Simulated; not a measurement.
A computed series for NaBr: response to strain

Consider NaBr in the rock salt structure (space group Fm-3m, No. 225).

```
CELL_PARAMETERS angstrom
      0.00000     2.97379     2.97379
      2.97379     0.00000     2.97379
      2.97379     2.97379     0.00000
ATOMIC_POSITIONS crystal
  Br 0.00000 0.00000 0.00000
  Na 0.50000 0.50000 0.50000
```

Cartesian axes are those of the cell as printed.

Strains are applied to the cell and any free atomic positions relax; under biaxial strain the out-of-plane vector relaxes too.

Method: r2SCAN (plane waves to 500 eV, PAW, scalar-relativistic without spin-orbit coupling).

Notes on the quantities. pressure: mean of the normal stresses, compression positive.

```csv
variant,shortest interatomic distance,pressure,electron mass,space group
base,2.974 Å,0.00 GPa,0.33 mₑ (at Γ),Fm-3m (No. 225)
"biaxial strain −4.38 %, plane normal [001], relaxed out of plane",2.844 Å,2.13 GPa,"0.31 mₑ out of plane, 0.33 mₑ in plane (at Γ)",I4/mmm (No. 139)
"biaxial strain +2.76 %, plane normal [001], relaxed out of plane",2.942 Å,-0.81 GPa,0.33 mₑ (at Γ),I4/mmm (No. 139)
"biaxial strain +4.73 %, plane normal [001], relaxed out of plane",2.920 Å,___,–,I4/mmm (No. 139)
"biaxial strain +1.59 %, plane normal [110], relaxed out of plane",2.982 Å,___,0.33 mₑ (at Γ),Immm (No. 71)
"biaxial strain +3.71 %, plane normal [111], relaxed out of plane",3.018 Å,-0.85 GPa,"0.35 mₑ out of plane, 0.33 mₑ in plane (at Γ)",R-3m (No. 166)
uniaxial strain ε_xx = +1.05 %,2.974 Å,-0.22 GPa,0.33 mₑ (at Γ),I4/mmm (No. 139)
uniaxial strain ε_xx = +2.88 %,2.974 Å,-0.55 GPa,0.33 mₑ (at Γ),I4/mmm (No. 139)
uniaxial strain ε_yy = −3.73 %,2.863 Å,1.03 GPa,___,I4/mmm (No. 139)
tensor shear ε_xz = −3.73 %,2.974 Å,0.03 GPa,–,Immm (No. 71)
```

### Question
Complete the table.

### Answer

- biaxial strain +4.73 %, plane normal [001], relaxed out of plane, pressure: -1.20 GPa
- biaxial strain +1.59 %, plane normal [110], relaxed out of plane, pressure: -0.44 GPa
- uniaxial strain ε_yy = −3.73 %, electron mass: 0.32 mₑ (at Γ)

A biaxial case was relaxed in a doubled cell and then solved in the primitive one. The levels and masses belong to the bands next to the band gap. Effective masses come from finite differences of ±0.01 Å⁻¹. Stability against distortions was not tested.

The program is a quantum-chemistry and plane-wave code.
